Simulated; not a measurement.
Cs2AgBiBr6: response to strain

Start from Cs2AgBiBr6 (space group Fm-3m, No. 225; a = 10.996 Å). Axes: x, y, z lie along the cube axes.

Strains are applied to the cell and any free atomic positions relax; under biaxial strain the out-of-plane vector relaxes too.

All numbers come from Kohn–Sham DFT with the LDA functional, run with PAW and 420 eV plane waves, without spin-orbit coupling.

| biaxial strain, plane normal [001], relaxed out of plane (%) | band gap (eV) |
|---|---|
| -3 | 0.72 |
| -2.25 | 0.78 |
| -1.5 | ? |
| -0.75 | 0.89 |
| 0 | 0.94 |

Question: Fit E_g = E₀ + Dε (ε in %) to the rows shown and predict the withheld row.

Answer: Least squares on the printed values gives E₀ = 0.94 eV, D = 73.3 meV per % of strain (largest residual 0.00 eV); this predicts 0.83 eV, and the run gives 0.83 eV, in agreement.

Spin-orbit coupling, missing from the scalar runs, can matter with Bi. No phonon test of stability was made.
